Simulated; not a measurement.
Consider Ir vacancy in NbIr3 (Pm-3m), neutral cell. The step: one Ir atom jumps into the vacancy from a nearby Ir site; the atom moves 2.77 Å along (-0.50, 0.00, 0.50) of the unit cell; the moving atom starts with neighbours 4 Ir at 2.77, 3 Ir at 2.78; 2 Nb at 2.74, 2 Nb at 2.77 Å and ends with 4 Ir at 2.77, 3 Ir at 2.78; 2 Nb at 2.74, 2 Nb at 2.77 Å. A PBE band (plane-wave PAW, a 2×2×2 k-point mesh shifted by half a step, 32 host sites, 22 SCF runs with any check of the saddle's order, static, no finite-size correction) gives a forward barrier of 2.85 eV. The saddle point's order was not checked, and it lies on a symmetry element of the cell, where a band can be held. Forms of the defect that were not tried may lie lower.

Single points at the band's start and saddle point can refine it. Rough cost of one point, in units of the band's mean SCF on the same machine:

```csv
Level,Cost of one point
"PBE, a 4×4×4 k-point mesh shifted by half a step",about 6
"r2SCAN at 500 eV, a 2×2×2 k-point mesh shifted by half a step",about 3
```

Which of these move the barrier by more than 0.1 eV, and how far does each move it?

Not one does. PBE, a 4×4×4 k-point mesh shifted by half a step: -0.04 eV; r2SCAN at 500 eV, a 2×2×2 k-point mesh shifted by half a step: +0.05 eV. Each functional is compared with PBE at the same k-points.

The program is a code for electronic structure.
